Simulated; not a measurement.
```
CELL_PARAMETERS angstrom
      4.75152     4.75152     0.00000
     -4.74051     4.74051     0.00000
      0.00000     0.00000     6.19875
ATOMIC_POSITIONS crystal
  Ti 0.00000 0.00000 0.00000
  Ti 0.00000 0.00000 0.50000
  Sn 0.50000 0.50000 0.00000
  Sn 0.50000 0.50000 0.50000
  Ti 0.50000 0.00000 0.25000
  Ti 0.50000 0.00000 0.75000
  Sn 0.00000 0.50000 0.25000
  Sn 0.00000 0.50000 0.75000
  O  0.30764 0.00000 0.00000
  O  0.30764 0.00000 0.50000
  O  0.80415 0.50000 0.00000
  O  0.80415 0.50000 0.50000
  O  0.50000 0.29613 0.25000
  O  0.50000 0.29613 0.75000
  O  0.00000 0.81498 0.25000
  O  0.00000 0.81498 0.75000
  O  0.50000 0.70387 0.25000
  O  0.50000 0.70387 0.75000
  O  0.00000 0.18502 0.25000
  O  0.00000 0.18502 0.75000
  O  0.69236 0.00000 0.00000
  O  0.69236 0.00000 0.50000
  O  0.19585 0.50000 0.00000
  O  0.19585 0.50000 0.50000
```

All values below come from PBE (plane waves to 420 eV, PAW). No spin–orbit coupling; the runs are not spin-polarised. Its k-point mesh 4×4×4, Fermi–Dirac width 0.01 eV.

Question: Give the composition and order of this alloy cell, and its volume, bond lengths and gap.

Answer: A 24-atom cell of (Sn,Ti)O2 started in the rutile structure, site fractions Sn 0.500, Ti 0.500, short-range order +1.00 among the nearest mixed sites of the first mixed sublattice (0 is random, a negative value favours unlike neighbours), space group Pmmm at the end, an ordered arrangement that its symmetry holds.
| Quantity | Value |
|---|---|
| volume per atom | 11.64 Å³ |
| O–Ti bonds (within 1.22 times the sum of covalent radii) | 2.010 Å on average, from 1.985 to 2.067 (24) |
| O–Sn bonds (within 1.22 times the sum of covalent radii) | 2.059 Å on average, from 2.033 to 2.112 (24) |
| PBE gap over the mesh and listed points off it | 1.66 eV |
